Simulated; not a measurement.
# Step by step: energy of the reaction between neutral defects in AlN (wurtzite, P6₃mc)

We look at the energy of the reaction between neutral defects in AlN (wurtzite, P6₃mc). Reaction: cell B + Al (fcc) → cell A. A negative value means that the right-hand side lies lower.

A: a supercell of 72 sites of AlN (wurtzite, P6₃mc) with V off the lattice sites (6 N at 2.14–2.34 Å and 6 Al at 2.24–2.44 Å); an odd number of electrons; spin state with PBE: net moment 1.0 μB a cell.

B: a supercell of 72 sites of AlN (wurtzite, P6₃mc) with V on an Al site (4 N at 1.97–2.02 Å); spin state with PBE: net moment 2.0 μB a cell.

The program with PAW potentials; structures come from PBE relaxations, nuclei static, no net charge. The program runs with its PAW set soft_1. Other levels take these structures. The lattices are those relaxed with PBE, so at other levels the solids can be strained, which adds to the spread. Larger cells are relaxed from a start prepared with the learned potential CHGNet, on a coarser mesh till forces fall under 0.03 eV/Å, which some starts already meet. A dispersion term (D3(BJ), or D4 for r2SCAN) was computed beside these levels and is taken off wherever the name lacks it. Space groups of crystals are read within 0.01 Å. No Hubbard U is applied. No search over spin orders was made beyond those shown. Cell A has symmetry P3m1 within 0.02 Å and got no random move, so less symmetric positions, which may lie lower, weren't tried. Cell B has symmetry P3m1 within 0.02 Å and got no random move, so less symmetric positions, which may lie lower, weren't tried.

Total energies of the cells in eV, at zero smearing width. They compare only within one column; the weights balance every element.

| cell | atoms | weight | PBE | PBEsol |
|---|---|---|---|---|
| A: AlN:V_i | 73 | +1 | -36177.55549 | -35492.10746 |
| B: AlN:V_Al | 72 | −1 | -35645.80748 | -34972.68775 |
| Al (fcc) | 1 | −1 | -537.50448 | -524.54858 |

PBE: (-36177.55549) − (-35645.80748) − (-537.50448) = 5.756 eV.

PBEsol: (-35492.10746) − (-34972.68775) − (-524.54858) = 5.129 eV.

What follows from the PBE value: Per mole of the reaction as written, 5.756 eV × 96.485 = 555.4 kJ.
